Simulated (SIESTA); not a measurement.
A self-consistent single point of SrCd (Pm-3m, 2 atoms in the cell) with SIESTA.

Computed with GGA PBEsol, numerical atomic orbitals TZP, PseudoDojo PBEsol standard norm-conserving potentials (rewritten from UPF to PSML) (SIESTA).

```yaml
crystal:
  lattice:
    - [4.03563, 0.00000, 0.00000]
    - [0.00000, 4.03563, 0.00000]
    - [0.00000, 0.00000, 4.03563]
  atoms:
    - { symbol: Sr, position: [0.50000, 0.50000, 0.50000] }
    - { symbol: Cd, position: [0.00000, 0.00000, 0.00000] }
```

Reference input (self-consistent single point, DFT, LDA PW92, numerical atomic orbitals TZP, PseudoDojo LDA standard norm-conserving potentials (rewritten from UPF to PSML)): XC.functional = LDA; XC.authors = PW92; potentials = PseudoDojo LDA standard; PAO.BasisSize = TZP; PAO.EnergyShift = 0.01 Ry; MeshCutoff = 350 Ry; kgrid.MonkhorstPack = 11 11 11; OccupationFunction = FD; ElectronicTemperature = 0.1 eV; MaxSCFIterations = 150; SCF.Mixer.Method = Broyden; SCF.Mixer.Weight = 0.1. This run's input differs from it in these lines:

```diff
@@ -1,2 +1,2 @@
-# files in the folder: Sr.psml Cd.psml (PseudoDojo LDA standard)
+# files in the folder: Sr.psml Cd.psml (PseudoDojo PBEsol standard)
 SystemName  SrCd
@@ -22,4 +22,4 @@
 
-XC.functional                LDA
-XC.authors                   PW92
+XC.functional                GGA
+XC.authors                   PBEsol
 PAO.BasisSize                TZP
```

The program printed (abridged):

```
        iscf     Eharris(eV)        E_KS(eV)     FreeEng(eV)     dDmax    Ef(eV) dHmax(eV)
   scf:    1    -5682.773102    -5693.034945    -5693.075753  2.639636 -2.642998 10.976528
   scf:    2    -5694.884558    -5694.003432    -5694.045185  0.297833 -2.717740  8.128723
   scf:    3    -5695.755175    -5695.137108    -5695.181261  0.620598 -2.906655  1.048525
   scf:    4    -5695.158364    -5695.154592    -5695.198975  0.089649 -2.939780  0.758054
   scf:    5    -5695.173879    -5695.165673    -5695.209469  0.063657 -2.937683  0.141175
   [... 3 lines left out ...]
   scf:    9    -5695.166058    -5695.166069    -5695.209834  0.003632 -2.946663  0.004576
   scf:   10    -5695.166072    -5695.166070    -5695.209834  0.000133 -2.946642  0.002492
   scf:   11    -5695.166073    -5695.166072    -5695.209834  0.000160 -2.946580  0.000355
   scf:   12    -5695.166072    -5695.166072    -5695.209834  0.000019 -2.946597  0.000316
SCF Convergence by DM+H criterion
max |DM_out - DM_in|         :     0.0000193012
max |H_out - H_in|      (eV) :     0.0003159158
SCF cycle converged after 12 iterations

Using DM_out to compute the final energy and forces

siesta: E_KS(eV) =            -5695.1661

siesta: E_KS - E_eggbox =     -5695.1661

siesta: Atomic forces (eV/Ang):
     1   -0.000000    0.000000    0.000000
     2   -0.000000    0.000000   -0.000000
   Tot   -0.000000    0.000000   -0.000000
   Max    0.000000
   Res    0.000000    sqrt( Sum f_i^2 / 3N )
   Max    0.000000    constrained

Stress tensor Voigt[x,y,z,yz,xz,xy] (kbar):       -2.70       -2.70       -2.70       -0.00       -0.00       -0.00
(Free)E + p*V (eV/cell)    -5695.0991
Target enthalpy (eV/cell)    -5695.2098

siesta: Program's energy decomposition (eV):
siesta: FreeEng =     -5695.209834

   [... lines left out ...]
siesta: Cell volume =         65.725519 Ang**3
siesta:           2.69847177          2.69847177  kBar
   [... lines left out ...]
   2 20.215   1.995   1.821  -0.233  -0.187   2.006   2.006   2.006   0.311
              0.311   0.311   1.984   1.984   2.042   1.984   2.042  -0.005

             -0.005   0.016  -0.005   0.016  -0.014  -0.014  -0.071  -0.014

             -0.071

mulliken: Qtot =       30.000

Mulliken Atomic Populations:
Atom #   charge [q] valence [e]  Species
     1     0.215202    9.784798  Sr
     2    -0.215202   20.215202  Cd
 Total     0.000000
```

The run converged in 12 iterations. Against the reference run the pressure goes from -1.32 to 0.27 GPa.

The starting cell comes from a database of computed structures (which also holds hypothetical and non-ambient phases and stackings), without a prior relaxation at this level. Values carry the incompleteness of an atom-centred basis.

Cost on one core of a shared machine: roughly 30 s.
